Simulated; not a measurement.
**Worked example: self-consistent single point of La2O3 (P-3m1, 5 atoms in the cell) in the unnamed code**

Method of the run: PBE0, PAW files made with PBE (plane waves; the unnamed code).

This input was run:

Unnamed-code input:
```yaml
# La2O3
crystal:
  lattice:
    - [3.917415, 0.000000, 0.000000]
    - [-1.958708, 3.392581, 0.000000]
    - [0.000000, 0.000000, 6.091169]
  atoms:
    - { symbol: La, position: [0.666667, 0.333333, 0.753760] }
    - { symbol: La, position: [0.333333, 0.666667, 0.246240] }
    - { symbol: O, position: [0.666667, 0.333333, 0.354110] }
    - { symbol: O, position: [0.333333, 0.666667, 0.645890] }
    - { symbol: O, position: [0.000000, 0.000000, 0.000000] }
basis:
  ecutwfc: 420.0
kpoints:
  mp_grid: { grid: [6, 6, 3] }
hamiltonian:
  xc: pbe0
  pseudopotentials: { paw: { folder: ./paw }, kind: paw }
scf:
  occupations: { method: fermi_dirac, width: 0.02 }
output:
  forces: true
  eigenvalues: true
  stress: true
```

The program printed (abridged):

```
WARN the atoms were moved onto the symmetric positions of the space group found under crystal.symmetry.tolerance 1.0e-5 (fractional …
WARN output.stress: scf.convergence.dr2_threshold = 1e-7 eV (the SCF's general default) is looser than the 5e-10 eV advised for a printed stress (1e-10 eV for …
WARN output.stress: scf.exx.energy_threshold = 1e-6 eV is looser than the 5e-8 eV advised for a stress under a hybrid functional (1e-8 eV for each atom of the …
WARN dft: RAYON_NUM_THREADS=1 ignored (pool sized by the plan → 1); use --threads N
Pseudopotentials: kind: paw
Pseudopotential: La, paw, valence charge 11
Pseudopotential: O, paw, valence charge 6
Crystal: 5 atoms, lattice volume = 80.953 Å³
Basis set: ecut = 420 eV, 1593 PW (Γ), exchange–correlation on 54×54×90 points (8 copies of the dense FFT grid, shifted against one another)
Bands: 25, of which v1, the nominal top of the filled ones, is band 20 counted from 1 (19 counted from 0)
Symmetry: 12 space group operations
Space group: P-3m1 (ITA 164), of the structure as read, at distance tolerance 4.3e-5 Å
k-points: 17 of 108
PAW frozen core: La, regenerated for the run's functional, and the local potential with it
PAW frozen core: O, regenerated for the run's functional, and the local potential with it
Initial density: superposition of atomic densities (chi_scale 0.1, normalization cell, long waves kept (reshape's long-wave potential 0.03 eV rms))
Initial wavefunctions: pseudopotential atomic-orbital guess
Eigensolver: davidson
Functional: x = pbe(κ = 0.804, μ = 0.2195149727645171), c = pbe(β = 0.06672455060314922), warm-up for x = 0.75 pbe(κ = 0.804, μ = 0.2195149727645171) + 0.25 exact, c = pbe(β = 0.06672455060314922)
   [... inner SCF lines left out ...]
SCF 1 stopped early in 7 iterations: F = -14212.476534 eV  dr2 = 1.29e-4
Functional: x = 0.75 pbe(κ = 0.804, μ = 0.2195149727645171) + 0.25 exact, c = pbe(β = 0.06672455060314922)
Exchange kernel: α = 0.2500, full range, Wigner–Seitz truncation, v(0) = 14569.4057 eV·Å³, q-mesh 6×6×3, nearest image of the exchange supercell L = 18.27 Å, …
SCF 2 stopped early in 8 iterations: F = -14219.091727 eV  dr2 = 1.59e-6
hybrid outer 1: dexx = +5.053e-2 eV, tail = 1.50e-4 eV
Exchange kernel: α = 0.2500, full range, Wigner–Seitz truncation, v(0) = 14569.4057 eV·Å³, q-mesh 6×6×3, nearest image of the exchange supercell L = 18.27 Å, …
SCF 3 converged in 8 iterations: F = -14219.089368 eV  dr2 = 1.32e-9
hybrid outer 2: dexx = +4.009e-6 eV, tail = 5.44e-8 eV, Δε = 5.44e-3 eV (about 1.50e-4 eV left of the loop's levels), ΔF = 8.89e-4 eV/Å (tail 3.25e-4)
hybrid SCF converged: 2 outer / 16 inner (+7 warm-up), last move |dexx| = 4.01e-6 eV, tail = 5.44e-8 eV
Stability not checked (fock_operator)
Free energy (F): -14219.089368 eV
Frozen-core exchange: fock
Harris-Foulkes:  -14219.089368 eV  (|F-HF|=1.17e-9)
Internal energy: -14219.089368 eV  (E = F + TS)
E sigma→0 (E₀):  -14219.089368 eV
Fermi energy:    11.451374 eV
--- Per-component energies (eV) ---
  E_band       = -85.484082
  E_kinetic    = 885.622110
  E_local      = -1479.794977  (includes V_loc(G=0)·N_el)
  E_nonlocal   = 324.499688
  E_hartree    = 556.278840
  E_xc         = -391.087285
  E_vxc        = -441.417515  (∫ρ·V_xc dr)
  E_exx        = -119.249484  (= α·E_x^exact, valence–valence)
  E_paw        = -11321.407284  (= ΣΔE_a)
  E_vpaw       = -248.454600  (= ΣTr[D̂ρ^β])
  E_aug_tail   = 0.002234  (compensation charges beyond the density's cutoff)
  E_ewald      = -2673.528377
  E_core_change = -0.424833  (= ΣΔE_core)
  E_smearing   = -0.000000  (= −TS)
  E_closure    = -0.000000  (closes the sum)
  Σ components = -14219.089368   (vs F -14219.089368, Δ=0.00e0)
--- Forces (eV/Å), atoms counted from 1 ---
  atom   1  La     0.00000000     0.00000000    -0.04611466
  atom   2  La     0.00000000    -0.00000000     0.04611466
  atom   3  O     -0.00000000    -0.00000000    -0.02031156
  atom   4  O      0.00000000     0.00000000     0.02031156
  atom   5  O      0.00000000    -0.00000000     0.00000000
  max |Σ_I F_I| component: 8.10e-18 eV/Å
--- Stress (GPa, compression-positive) ---
        0.865286       0.000000       0.000000
        0.000000       0.865286      -0.000000
       -0.000000      -0.000000       1.147921
  P = ⅓ Tr σ = 0.9595 GPa (9.595 kbar)
  The stress holds the Pulay correction. Without it, at fixed plane waves, as pw.x and ABINIT print it: P = 0.7971 GPa
--- Band table (eV; the first three rows and the last of 17) ---
  k-point 0: bands = ["-23.2844", "-22.9992", "-10.0472", "-8.8522", "-8.3478", "-5.5820", "-5.5820", "-5.3149", "-5.3149", "-5.1935", "-4.5738", "5.7852", "5.7852", "6.0048", "6.0048", "6.1783", "6.6059", "8.0409", "8.0409", "8.3392", "15.2801", [...]
  k-point 1: bands = ["-23.2171", "-23.0711", "-9.9162", "-8.8576", "-8.5340", "-5.5287", "-5.5287", "-5.3695", "-5.3695", "-5.1037", "-4.5487", "5.4701", "5.4701", "5.6779", "6.2953", "6.2953", "7.1686", "7.8360", "8.1172", "8.1172", "15.7641", [...]
  k-point 2: bands = ["-23.2300", "-22.9773", "-10.0722", "-9.2879", "-8.6064", "-5.7053", "-5.3579", "-5.3566", "-5.2625", "-5.1586", "-4.4210", "5.6723", "6.0390", "6.1752", "6.2563", "6.2968", "7.2281", "7.6599", "8.0262", "8.2397", "15.2955", [...]
  k-point 16: bands = ["-22.9654", "-22.9654", "-10.4640", "-10.4640", "-8.8097", "-6.2138", "-5.7080", "-5.7080", "-5.2722", "-3.9807", "-3.9807", "6.0700", "6.0700", "6.6153", "6.9519", "6.9519", "7.7357", "8.0395", "8.0395", "8.2569", "14.8620", [...]
```

The run converged, with 23 iterations in all over 3 SCF loops.

The starting cell comes from a database of computed structures (which also holds hypothetical and non-ambient phases and stackings), without a prior relaxation at this level. Its lattice was rescaled by a random factor within 2.5 % of one. The unnamed code's pressure includes its estimate of the finite-basis (Pulay) stress.

Cost on one core of a shared machine: roughly 60 s.
